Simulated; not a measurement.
# TiSi2, response to strain

The parent structure is TiSi₂ (space group Fddd, No. 70).

```
TiSi2
1.0
    0.00000     4.11477     4.26030
    2.38957     0.00000     4.26030
    2.38957     4.11477     0.00000
Si Ti
4 2
Direct
  0.66253   0.33747   0.66253
  0.33747   0.66253   0.33747
  0.58747   0.91253   0.58747
  0.91253   0.58747   0.91253
  0.00000   0.00000   0.00000
  0.25000   0.25000   0.25000
```

Cartesian axes are those of the cell as printed.

Strains are applied to the cell and any free atomic positions relax; under biaxial strain the out-of-plane vector relaxes too; under stress the whole cell relaxes.

Method: r2SCAN/PAW, no spin-orbit coupling.

Notes on the quantities. pressure: mean of the normal stresses, compression positive; energy relative to the base: free energy F.

```json
[
 {"case": "base", "pressure": "0.0 GPa", "energy relative to the base": "0 meV/atom", "volume per atom": "13.96 Å³"},
 {"case": "biaxial strain −2.91 %, plane normal [001], relaxed out of plane", "pressure": "7.8 GPa", "energy relative to the base": "+28 meV/atom", "volume per atom": "13.27 Å³"},
 {"case": "biaxial strain −0.52 %, plane normal [001], relaxed out of plane", "pressure": "1.2 GPa", "energy relative to the base": "+0.8 meV/atom", "volume per atom": "13.84 Å³"},
 {"case": "isotropic strain −5.29 %", "pressure": "34.9 GPa", "energy relative to the base": "+198 meV/atom", "volume per atom": "11.86 Å³"},
 {"case": "isotropic strain +4.09 %", "pressure": "-13.9 GPa", "energy relative to the base": "+86 meV/atom", "volume per atom": "15.75 Å³"},
 {"case": "uniaxial strain ε_yy = −1.61 %", "pressure": "[?]", "energy relative to the base": "[?]", "volume per atom": "13.74 Å³"},
 {"case": "uniaxial strain ε_zz = −0.66 %", "pressure": "1.2 GPa", "energy relative to the base": "+0.8 meV/atom", "volume per atom": "13.87 Å³"},
 {"case": "uniaxial strain ε_zz = +1.07 %", "pressure": "-1.8 GPa", "energy relative to the base": "+2.0 meV/atom", "volume per atom": "14.11 Å³"},
 {"case": "uniaxial stress, 2 GPa tension along x", "pressure": "–", "energy relative to the base": "+0.6 meV/atom", "volume per atom": "14.03 Å³"},
 {"case": "tensor shear ε_xz = +3.30 %", "pressure": "0.3 GPa", "energy relative to the base": "+21 meV/atom", "volume per atom": "13.95 Å³"}
]
```

Question: What belongs in the blanks?

Answer: 
- uniaxial strain ε_yy = −1.61 %, pressure: 2.2 GPa
- uniaxial strain ε_yy = −1.61 %, energy relative to the base: +3.9 meV/atom

Without a gap, meshes like the base's 13×13×13 leave anisotropic stresses uncertain by several tenths of a GPa, and small strain energies with them. Beyond what the load breaks, stability against distortions was not tested. The final runs are not spin-polarised.
